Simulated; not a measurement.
Ge, response to strain

The reference is Ge in the diamond structure (space group Fd-3m, No. 227; a = 5.762 Å). Axes: x, y, z lie along the cube axes.

Strains are applied to the cell and any free atomic positions relax; under biaxial strain the out-of-plane vector relaxes too.

Levels (PAW, earlier PAW set): PBE (420 eV, no SOC); r2SCAN (500 eV, no spin-orbit coupling).

The base cell above is that of PBE; each level relaxes its own structures.

Notes on the quantities. pressure: mean of the normal stresses, compression positive.

```json
[
 {"case": "biaxial strain +1.04 %, plane normal [001], relaxed out of plane", "pressure, PBE": "-0.8 GPa", "pressure, r2SCAN": "-0.9 GPa"},
 {"case": "biaxial strain +1.53 %, plane normal [001], relaxed out of plane", "pressure, PBE": "-1.1 GPa", "pressure, r2SCAN": "-1.3 GPa"},
 {"case": "biaxial strain +2.44 %, plane normal [001], relaxed out of plane", "pressure, PBE": "-1.7 GPa", "pressure, r2SCAN": "-2.0 GPa"},
 {"case": "biaxial strain +2.58 %, plane normal [001], relaxed out of plane", "pressure, PBE": "-1.7 GPa", "pressure, r2SCAN": "-2.1 GPa"},
 {"case": "biaxial strain +0.76 %, plane normal [110], relaxed out of plane", "pressure, PBE": "-0.7 GPa", "pressure, r2SCAN": "-0.9 GPa"},
 {"case": "biaxial strain +3.67 %, plane normal [110], relaxed out of plane", "pressure, PBE": "-2.9 GPa", "pressure, r2SCAN": "-3.5 GPa"},
 {"case": "biaxial strain −2.08 %, plane normal [111], relaxed out of plane", "pressure, PBE": "2.2 GPa", "pressure, r2SCAN": "2.7 GPa"},
 {"case": "biaxial strain +1.59 %, plane normal [111], relaxed out of plane", "pressure, PBE": "-1.4 GPa", "pressure, r2SCAN": "-1.7 GPa"},
 {"case": "isotropic strain −0.27 %", "pressure, PBE": "0.5 GPa", "pressure, r2SCAN": "0.6 GPa"},
 {"case": "uniaxial strain ε_xx = +4.28 %", "pressure, PBE": "-2.2 GPa", "pressure, r2SCAN": "-2.6 GPa"},
 {"case": "uniaxial strain ε_yy = −3.65 %", "pressure, PBE": "2.4 GPa", "pressure, r2SCAN": "2.9 GPa"},
 {"case": "strain tensor (xx, yy, zz, yz, xz, xy) = (+1.46, +0.42, −1.92, −1.16, −0.89, +0.91) %", "pressure, PBE": "0.1 GPa", "pressure, r2SCAN": "0.1 GPa"}
]
```

The two levels differ by at most about 0.6 GPa. Near ties aside, they put the cases in the same order.

A biaxial case was relaxed in a doubled cell and then solved in the primitive one. The mesh was chosen for an insulator and is coarse for the gapless case. No phonon test of stability was made.
